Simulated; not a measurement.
Ir vacancy (V_Ir) in fcc Ir (start: the Ir site; 32-site cell, 6×6×6 shifted sampling), host crystal and elements as references (Δμ(Ir) = 0.00 eV; only phases computed here count, gases as isolated molecules at 0 K). Computed with PBE, PAW (plane waves to 420 eV). In charge state 0 (not spin-polarised) the formation energy is 1.58 eV. The crystal has 6.90 × 10^22 Ir sites per cm³.

### Question
Estimate the equilibrium concentration at 1300 K in the dilute limit, leaving out vibrational entropy and degeneracy.

### Answer
kT = 0.1120 eV; c = N exp(−E_f / kT) = 6.90 × 10^22 × exp(−14.1) ≈ 5 × 10^16 cm^-3. An error of 0.2 eV in E_f moves this by a factor of 6.
